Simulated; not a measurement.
```
CELL_PARAMETERS angstrom
      0.00483     6.04181     6.03547
      6.04359    -0.00329     6.04359
      6.03547     6.04181     0.00483
ATOMIC_POSITIONS crystal
  Ga 0.00867 0.00904 0.99146
  Ga 0.99911 0.99949 0.49911
  Ga 0.99646 0.49495 0.99571
  In 0.01010 0.48981 0.51010
  In 0.49490 0.99614 0.99490
  Ga 0.49146 0.00904 0.50867
  Ga 0.50526 0.50473 0.00526
  Ga 0.49571 0.49495 0.49646
  As 0.11153 0.13009 0.12811
  As 0.12959 0.11111 0.62959
  Sb 0.12865 0.62986 0.11245
  As 0.12955 0.62913 0.62955
  Sb 0.62870 0.12949 0.12870
  As 0.62811 0.13009 0.61153
  As 0.62975 0.61222 0.12975
  Sb 0.61245 0.62986 0.62865
```

The mixing enthalpy is taken against the end members in the zinc blende type, relaxed in the same cell and mesh.

All values come from PBE (plane waves to 420 eV, PAW). Spin–orbit coupling is left out; with elements this heavy it can move edges by tenths of an eV. Its k-point mesh 4×4×4, Fermi–Dirac width 0.01 eV. PBE gives gaps that are far too small in this family: it closes those of GaSb, InAs and InSb altogether, so the alloy's PBE gap is no estimate of the real one.

**Question.** Give the composition and order of this alloy cell, and its volume, bond lengths, mixing enthalpy and gap.

**Answer.** A 16-atom cell of (Ga,In)(As,Sb) started in the zinc blende structure, site fractions Ga 0.750, In 0.250, As 0.625, Sb 0.375, short-range order -0.33 among the nearest Ga/In sites and -0.07 among the nearest As/Sb sites (0 is random, a negative value favours unlike neighbours), space group Cm at the end.
```
Item                                                                                                    Value
----------------------------------------------------------  -------------------------------------------------
volume per atom                                                                                      27.53 Å³
As–Ga bonds (within 1.22 times the sum of covalent radii)        2.551 Å on average, from 2.488 to 2.601 (15)
Ga–Sb bonds (within 1.22 times the sum of covalent radii)         2.648 Å on average, from 2.620 to 2.679 (9)
As–In bonds (within 1.22 times the sum of covalent radii)         2.663 Å on average, from 2.640 to 2.682 (5)
In–Sb bonds (within 1.22 times the sum of covalent radii)         2.781 Å on average, from 2.773 to 2.797 (3)
mixing enthalpy per site of the first mixed sublattice                                                 91 meV
departure of the mean lattice parameter from Vegard's line  under 0.15 %, inside the noise of the relaxations
PBE gap over the mesh and listed points off it                                                        0.07 eV
```
